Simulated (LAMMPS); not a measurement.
Impacts of C atoms on a fresh (001) slab of C (diamond structure) at 300 K, 7° from the normal (azimuth 22°), up to 40 at each energy; slab depth and time followed grow with the energy.

Method: classical MD, pair style tersoff/zbl, file SiC.tersoff.zbl, run in LAMMPS.

```csv
energy (eV),mean depth of stopped ions (Å)
50,0.310
100,1.52
200,2.31
750,14.8
1000,26.1
```

Problem. Fit a power law, ln y = a + b ln x, to these rows (x is the first column, y the second) and predict the run at x = 500.

Solution. Least squares gives a = -6.3512 and b = 1.382. At x = 500 the fit predicts 9.39 Å. The run itself gave 7.5 ± 0.6 Å, so the fit is 25 % high.

Caution: the (001) face starts bulk-cut, without dimer rows.

Caution: depths under zero lie above the old surface, the extra atoms can include the ion, and sites are counted after a short relaxation.

Caution: no electronic stopping, which lengthens ranges.
